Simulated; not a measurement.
ZnSe in the zinc blende type, held in plane at the (110) lattices named and relaxed along the normal at PBE; compressive side. Left out are strains over 5 %, unequal in-plane strains and gaps under 0.1 eV.

Methods: PBE (plane waves to 420 eV, PAW); HSE06 (plane waves to 420 eV, PAW). Geometries and values that name no level are of the first. Spin–orbit coupling is left out; with elements this heavy it can move edges by tenths of an eV. HSE06 ran on meshes of its own (5×4×5); its edges and gaps are taken over the mesh and over extra points off it, mostly where PBE has its edges.

| in-plane lattice of | in-plane strain (%) | HSE06 gap (eV) |
|---|---|---|
| Si | -4.560 | 2.19 |
| AlP | -3.9 | 2.22 |
| GaAs -2 % | -1.750 | 2.27 |
| BeTe | -1.200 | 2.27 |
| MgS | -0.6 | 2.27 |
| AlAs | -0.1 | 2.26 |

Task: Does y = a + b x describe these rows, with x the second column and y the third?

Result: No. The values span only 0.08 eV, but they bend: from the strongest compression the gap rises from 2.19 to 2.27 eV, then levels off and is slightly lower again (2.26 eV) near zero strain. A straight line misses this flattening.
